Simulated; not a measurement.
**PbTe: response to strain**

The reference is PbTe in the rock salt structure (space group Fm-3m, No. 225).

```yaml
crystal:
  lattice:
    - [0.00000, 3.28473, 3.28473]
    - [3.28473, 0.00000, 3.28473]
    - [3.28473, 3.28473, 0.00000]
  atoms:
    - { symbol: Te, position: [0.50000, 0.50000, 0.50000] }
    - { symbol: Pb, position: [0.00000, 0.00000, 0.00000] }
```

Cartesian axes are those of the cell as printed.

Strains are applied to the cell and any free atomic positions relax; under biaxial strain the out-of-plane vector relaxes too.

Calculations: PBE (plane waves to 420 eV, PAW, spin-orbit coupling left out).

```tsv
biaxial strain, plane normal [111], relaxed out of plane (%)	out-of-plane strain (%)
0	0.00
0.42	-0.43
0.83	?
1.25	-1.27
1.67	-1.70
2.08	-2.11
2.5	-2.54
```

Question: Fit ε⊥ = −νε + γε² (strains in %) to the rows shown and predict the withheld row.

Answer: Least squares on the printed values gives ν = 1.02 (the biaxial Poisson response) and γ = 0.001 (largest residual 0.00 %); this predicts -0.84 %, and the run gives -0.85 %, in agreement.

No phonon test of stability was made.

The program is an electronic-structure code.
